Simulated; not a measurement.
**Ligand and proton exchange on Si surfaces**

Thin periodic slabs, each step in the surface cell of its own model. Level of theory: PBE-D3(BJ) (plane waves to 420 eV, PAW). Each barrier is the saddle point's height over the relaxed start (climbing-image NEB, finished by a saddle search where needed); no vibrational corrections are included. Cells are small and meshes coarse, so shifts of a tenth of an eV or more with better settings are possible. Spin is allowed only where an open shell was expected (on metallic slabs mostly not); no spin-orbit coupling or Hubbard U; saddle order mostly unchecked; each end was relaxed from one prepared geometry.

```
step                                                                                                                                                                                                                                                     adsorption (eV)  reaction energy (eV)  barrier (eV)
-------------------------------------------------------------------------------------------------------------------------------------------------------------------------------------------------------------------------------------------------------  ---------------  --------------------  ------------
Si(111):Br: SiCl4 swaps its Cl for the surface Br                                                                                                                                                                                                                  -0.38                  0.03          3.02
Si(111):H with two OH: the surface fragment of SiCl4 exchanges a second ligand with a neighbouring O-H group, starting from the surface left by an earlier step (SiCl4 exchanges a ligand with a surface O-H group and HCl forms), after HCl has left                  -                  0.13          1.39
Si(111):H with two OH: the surface fragment of TiCl4 exchanges a second ligand with a neighbouring O-H group, starting from the surface left by an earlier step (TiCl4 exchanges a ligand with a surface O-H group and HCl forms), after HCl has left                  -                  0.37          0.76
Si(111):H with two OH: H2O attacks the fragment of TiCl4 (twice exchanged) and HCl forms, starting from the surface left by an earlier step (the surface fragment of TiCl4 exchanges a second ligand with a neighbouring O-H group), after HCl has left            -0.42                  0.29          0.61
Si(100)-2x1:Br: SiH4 swaps its H for the surface Br                                                                                                                                                                                                                -0.17                 -0.07           ___
```

**Question.** Complete the blanks.

**Answer.** 
- Si(100)-2x1:Br: SiH4 swaps its H for the surface Br, barrier (eV): 1.77
